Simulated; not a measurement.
# GaP, response to strain

The reference is GaP in the zinc blende structure (space group F-43m, No. 216; a = 5.506 Å). Axes: x, y, z lie along the cube axes.

Strains are applied to the cell and any free atomic positions relax; under biaxial strain the out-of-plane vector relaxes too.

The values are results of DFT with PBE, PAW potentials and a 420 eV plane-wave cutoff, no SOC, not measurements. In real unstrained GaP the conduction-band minimum lies near X; PBE at its own lattice constant puts it at Γ here, so the electron masses below aren't those of real GaP.

```csv
change,electron mass,out-of-plane strain
base,0.10 mₑ (at Γ),–
"biaxial strain −2.08 %, plane normal [111], relaxed out of plane",–,+0.91 %
"biaxial strain −1.67 %, plane normal [111], relaxed out of plane",–,+0.72 %
"biaxial strain −1.25 %, plane normal [111], relaxed out of plane","1.8 mₑ along k, 0.13 mₑ across (at L)",+0.54 %
"biaxial strain −0.42 %, plane normal [111], relaxed out of plane","1.8 mₑ along k, 0.13 mₑ across (at L)",+0.18 %
"biaxial strain +0.42 %, plane normal [111], relaxed out of plane","2.0 mₑ along k, 0.13 mₑ across (at L)",-0.17 %
"biaxial strain +0.83 %, plane normal [111], relaxed out of plane","1.9 mₑ along k, 0.13 mₑ across (at L)",[?]
"biaxial strain +1.25 %, plane normal [111], relaxed out of plane","1.9 mₑ along k, 0.13 mₑ across (at L)",-0.50 %
"biaxial strain +2.08 %, plane normal [111], relaxed out of plane","1.7 mₑ along k, 0.13 mₑ across (at L)",-0.82 %
"biaxial strain +2.50 %, plane normal [111], relaxed out of plane","1.7 mₑ along k, 0.13 mₑ across (at L)",[?]
```

### Question
Complete the table.

### Answer

- biaxial strain +0.83 %, plane normal [111], relaxed out of plane, out-of-plane strain: -0.34 %
- biaxial strain +2.50 %, plane normal [111], relaxed out of plane, out-of-plane strain: -0.98 %

Effective masses come from finite differences of ±0.01 Å⁻¹. Along k means along the line from Γ to the band edge. Whether these cells are dynamically stable was not tested.
